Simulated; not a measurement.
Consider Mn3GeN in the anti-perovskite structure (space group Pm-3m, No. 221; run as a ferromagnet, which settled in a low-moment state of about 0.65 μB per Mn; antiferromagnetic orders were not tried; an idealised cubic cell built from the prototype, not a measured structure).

```
Mn3GeN
1.0
    3.71617     0.00000     0.00000
    0.00000     3.71617     0.00000
    0.00000     0.00000     3.71617
Ge N Mn
1 1 3
Direct
  0.00000   0.00000   0.00000
  0.50000   0.50000   0.50000
  0.00000   0.50000   0.50000
  0.50000   0.50000   0.00000
  0.50000   0.00000   0.50000
```

The values are results of an electronic-structure code, PBEsol, PAW, cutoff 420 eV, without spin-orbit coupling, not measurements.

One change was made to it. Results:

The lattice parameter a drops by 0.0325 Å to 3.684 Å; the magnetic state remains ferromagnetic.

Q: Name the change that was made.
A) pressure −1 GPa
B) pressure 0.3 GPa
C) pressure 7.5 GPa
D) pressure 1.5 GPa

A: C, pressure 7.5 GPa. For comparison, the lattice parameter a in the other runs: pressure −1 GPa gives 3.721 Å; pressure 0.3 GPa gives 3.715 Å; pressure 1.5 GPa gives 3.709 Å.

The magnetic state is the one reached from the starting moments; the real material's order can differ, and small cells can't hold many antiferromagnetic ones. Load acts through the strain it causes; cell and atoms are relaxed under it. Stability against distortions was not tested. Competing high-pressure phases were not computed.
